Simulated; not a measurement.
Start of a relaxation of MoSe2 on BP-ML (MoSe2 trigonal-prismatic (1H); BP-ML is planar boron phosphide; facing atoms over hollows or bridges; BP-ML a predicted or substrate-bound sheet, here free; layers strained to one cell):

```yaml
crystal:
  lattice:
    - [3.20577, 0.00000, 0.00000]
    - [-1.60289, 2.77628, 0.00000]
    - [0.00000, 0.00000, 24.69000]
  atoms:
    - { symbol: B, position: [0.33333, 0.66667, 0.36452] }
    - { symbol: P, position: [0.66667, 0.33333, 0.36452] }
    - { symbol: Se, position: [0.00000, 0.00000, 0.50020] }
    - { symbol: Mo, position: [0.66667, 0.33333, 0.56784] }
    - { symbol: Se, position: [0.00000, 0.00000, 0.63548] }
```

Level of theory: PBE+D3(BJ) (plane waves to 420 eV, PAW). Spin–orbit coupling is left out; the runs are not spin-polarised. Its k-point mesh 12×12×1, Fermi–Dirac width 0.01 eV. A dipole correction is on.

Held fixed: the whole cell; free forces relaxed under 0.012 eV/Å.

**Question.** What does it relax into, and how much energy is released?

**Answer.** The energy falls by 0.021 eV, and the end has space group P3m1, which the start had and the run cannot lower; the largest move of an atom within the cell is 0.067 Å (Se3).

```yaml
crystal:
  lattice:
    - [3.20577, 0.00000, 0.00000]
    - [-1.60289, 2.77628, 0.00000]
    - [0.00000, 0.00000, 24.69000]
  atoms:
    - { symbol: B, position: [0.33333, 0.66667, 0.36644] }
    - { symbol: P, position: [0.66667, 0.33333, 0.36669] }
    - { symbol: Se, position: [0.00000, 0.00000, 0.49749] }
    - { symbol: Mo, position: [0.66667, 0.33333, 0.56650] }
    - { symbol: Se, position: [0.00000, 0.00000, 0.63544] }
```
